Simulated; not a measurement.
The structure below was relaxed with Kohn–Sham DFT with the PBE-D3(BJ) functional, run with PAW and 420 eV plane waves, scalar-relativistic without spin-orbit coupling.

Space group Pmma (No. 51); a = 6.028 Å, b = 4.036 Å, c = 4.385 Å, α = β = γ = 90.00°

| atom | site | symmetry | x | y | z |
|---|---|---|---|---|---|
| Sn | 2f | mm2 | 0.2500 | 0.5000 | 0.0254 |
| Se | 2e | mm2 | 0.2500 | 0.0000 | 0.4494 |

Question: Write out a cell with all atoms.

Answer: 
```cif
data_Se2Sn2
_chemical_formula_sum 'Sn2 Se2'
_space_group_name_H-M_alt 'P 1'
_space_group_IT_number 1
_cell_length_a 6.02759
_cell_length_b 4.03584
_cell_length_c 4.38455
_cell_angle_alpha 90.000
_cell_angle_beta 90.000
_cell_angle_gamma 90.000
loop_
_space_group_symop_operation_xyz
  'x, y, z'
loop_
_atom_site_label
_atom_site_type_symbol
_atom_site_fract_x
_atom_site_fract_y
_atom_site_fract_z
_atom_site_occupancy
Sn1 Sn 0.75000 0.50000 0.97458 1
Se1 Se 0.75000 0.00000 0.55057 1
Sn2 Sn 0.25000 0.50000 0.02542 1
Se2 Se 0.25000 0.00000 0.44943 1
```
This is the conventional cell.

Whether these cells are dynamically stable was not tested. All final runs are without spin polarisation. The cell was made from SnSe in the GeS type structure (space group Pnma, No. 62; layered, stacked along the Cartesian x axis) by this change: the double layers are split into single atomic sheets of one Sn and one Se per cell, and these are restacked into a hypothetical crystal (two sheets a cell, second turned by 180° and shifted by [1/2, 0], start Pmc2_1; a/√3 is a third of the long diagonal of a hexagonal layer's cell, and shifts in brackets are in units of the in-plane vectors) and relaxed.
